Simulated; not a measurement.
Structure of molten Ta27N22 (periodic cell): The frame is taken from the liquid, at a set temperature of 3300 K (mean kinetic temperature of the stretch 3123 K), run with the CHGNet potential and a short-range wall. N atoms were pushed apart under 1.9 Å during the dynamics, to hinder bonds among them. The volume is set by the preparation, not predicted. It is a model cell: composition and starting density were chosen by hand, and all elements were melted together. Formal charges leave 69 electrons over. Levels lie close to the Fermi energy in this frame, and no moments were tried. The stretch lasted under a few ps.

```yaml
crystal:
  lattice:
    - [8.63677, 0.00000, 0.00000]
    - [0.00000, 8.63677, 0.00000]
    - [0.00000, 0.00000, 8.63677]
  atoms:
    - { symbol: Ta, position: [0.17135, 0.76917, 0.68464] }
    - { symbol: Ta, position: [0.11240, 0.10215, 0.05245] }
    - { symbol: Ta, position: [0.54195, 0.64978, 0.82302] }
    - { symbol: Ta, position: [0.45921, 0.07497, 0.39865] }
    - { symbol: Ta, position: [0.86904, 0.35686, 0.06019] }
    - { symbol: Ta, position: [0.45636, 0.37834, 0.58600] }
    - { symbol: Ta, position: [0.92687, 0.14410, 0.64528] }
    - { symbol: Ta, position: [0.04826, 0.57073, 0.45032] }
    - { symbol: Ta, position: [0.44028, 0.87150, 0.09179] }
    - { symbol: Ta, position: [0.10490, 0.24491, 0.34664] }
    - { symbol: Ta, position: [0.11842, 0.89370, 0.35210] }
    - { symbol: Ta, position: [0.73176, 0.90222, 0.93264] }
    - { symbol: Ta, position: [0.90663, 0.45392, 0.71911] }
    - { symbol: Ta, position: [0.42868, 0.68714, 0.50979] }
    - { symbol: Ta, position: [0.32682, 0.37793, 0.12526] }
    - { symbol: Ta, position: [0.18498, 0.43284, 0.73967] }
    - { symbol: Ta, position: [0.19059, 0.67940, 0.08637] }
    - { symbol: Ta, position: [0.55562, 0.17667, 0.02707] }
    - { symbol: Ta, position: [0.72931, 0.33659, 0.39096] }
    - { symbol: Ta, position: [0.87675, 0.65117, 0.09936] }
    - { symbol: Ta, position: [0.45929, 0.99483, 0.77075] }
    - { symbol: Ta, position: [0.82745, 0.94564, 0.24719] }
    - { symbol: Ta, position: [0.67468, 0.26539, 0.75858] }
    - { symbol: Ta, position: [0.23632, 0.12915, 0.65101] }
    - { symbol: Ta, position: [0.74020, 0.63351, 0.47244] }
    - { symbol: Ta, position: [0.52420, 0.59365, 0.23330] }
    - { symbol: Ta, position: [0.71469, 0.91763, 0.60021] }
    - { symbol: N, position: [0.04519, 0.28072, 0.84997] }
    - { symbol: N, position: [0.91422, 0.18319, 0.22024] }
    - { symbol: N, position: [0.05276, 0.64314, 0.85560] }
    - { symbol: N, position: [0.79513, 0.14063, 0.92349] }
    - { symbol: N, position: [0.05018, 0.95534, 0.63199] }
    - { symbol: N, position: [0.35729, 0.90045, 0.52563] }
    - { symbol: N, position: [0.07292, 0.45963, 0.16588] }
    - { symbol: N, position: [0.32241, 0.80947, 0.84163] }
    - { symbol: N, position: [0.74522, 0.50386, 0.86037] }
    - { symbol: N, position: [0.75938, 0.10536, 0.47301] }
    - { symbol: N, position: [0.66327, 0.74614, 0.07896] }
    - { symbol: N, position: [0.41952, 0.57932, 0.00748] }
    - { symbol: N, position: [0.90977, 0.75971, 0.36914] }
    - { symbol: N, position: [0.61441, 0.93591, 0.27622] }
    - { symbol: N, position: [0.55619, 0.47829, 0.41940] }
    - { symbol: N, position: [0.41676, 0.28137, 0.79933] }
    - { symbol: N, position: [0.02362, 0.86729, 0.10075] }
    - { symbol: N, position: [0.58119, 0.35166, 0.17248] }
    - { symbol: N, position: [0.32866, 0.11852, 0.04909] }
    - { symbol: N, position: [0.94283, 0.35916, 0.48823] }
    - { symbol: N, position: [0.30286, 0.23066, 0.43584] }
    - { symbol: N, position: [0.26939, 0.67220, 0.33639] }
```

Level of theory: PBE, scalar-relativistic without spin-orbit coupling (plane waves to 420 eV, PAW). Sampling: one k-point at (1/4, 1/4, 1/4); Fermi-Dirac width 0.1 eV; no spin polarisation, though the count of electrons is odd. One k-point is coarse where levels lie close to the Fermi energy, as here: forces can move by some tenths of an eV/Å on a denser mesh.

Q: What static pressure (without the ions' kinetic part) does the frame have on this sampling and cutoff?

A: 9.64 GPa

Q: Give the forces on the atoms.

A: 
| atom | Fx | Fy | Fz |
|---|---|---|---|
| Ta1 | -2.66 | 0.79 | 2.24 |
| Ta2 | -2.86 | -1.22 | -0.66 |
| Ta3 | 1.20 | -1.37 | 0.62 |
| Ta4 | 2.46 | -2.36 | 0.96 |
| Ta5 | 0.38 | -3.08 | -1.66 |
| Ta6 | -3.36 | -1.61 | 0.51 |
| Ta7 | 0.27 | 2.31 | -1.10 |
| Ta8 | 2.69 | -0.17 | -3.34 |
| Ta9 | 1.30 | 1.55 | -0.41 |
| Ta10 | -1.93 | 1.25 | -0.49 |
| Ta11 | 3.26 | -1.29 | 1.36 |
| Ta12 | 1.73 | 3.45 | -2.73 |
| Ta13 | -0.83 | 2.72 | -1.13 |
| Ta14 | -0.63 | 0.00 | 0.35 |
| Ta15 | -1.02 | -0.93 | -1.62 |
| Ta16 | 5.77 | 2.22 | 2.42 |
| Ta17 | -0.29 | 0.03 | -1.09 |
| Ta18 | 0.98 | -0.93 | 0.16 |
| Ta19 | 1.18 | -3.72 | -1.32 |
| Ta20 | 0.17 | 0.48 | 0.17 |
| Ta21 | -0.14 | -1.41 | -0.83 |
| Ta22 | 0.85 | 3.78 | 0.16 |
| Ta23 | -1.41 | -0.96 | 1.48 |
| Ta24 | -1.55 | -0.26 | -0.73 |
| Ta25 | 0.17 | 0.80 | 1.23 |
| Ta26 | 1.08 | -0.01 | -4.26 |
| Ta27 | -1.03 | -1.02 | -0.15 |
| N28 | 0.74 | -0.73 | 0.42 |
| N29 | -1.03 | -1.07 | -1.56 |
| N30 | 0.43 | -0.98 | 0.46 |
| N31 | -0.67 | 0.54 | 0.83 |
| N32 | 0.87 | -2.11 | -0.01 |
| N33 | -1.74 | 3.61 | 0.52 |
| N34 | -0.16 | 1.07 | -0.26 |
| N35 | 2.48 | 0.59 | 3.07 |
| N36 | -2.69 | 0.04 | 2.97 |
| N37 | -0.26 | -0.35 | -0.06 |
| N38 | -1.37 | -1.24 | 0.49 |
| N39 | -2.13 | -0.84 | 0.73 |
| N40 | 0.92 | -0.76 | -0.25 |
| N41 | -5.08 | 0.40 | 0.19 |
| N42 | -0.55 | 3.12 | 1.31 |
| N43 | -0.46 | -1.48 | 1.23 |
| N44 | 0.68 | 0.35 | 0.38 |
| N45 | 0.61 | -0.22 | 0.05 |
| N46 | 0.84 | 0.35 | 0.12 |
| N47 | 1.06 | -0.39 | 0.91 |
| N48 | 2.44 | 1.13 | 0.66 |
| N49 | -0.70 | -0.04 | -2.35 |
(forces in eV/Å)
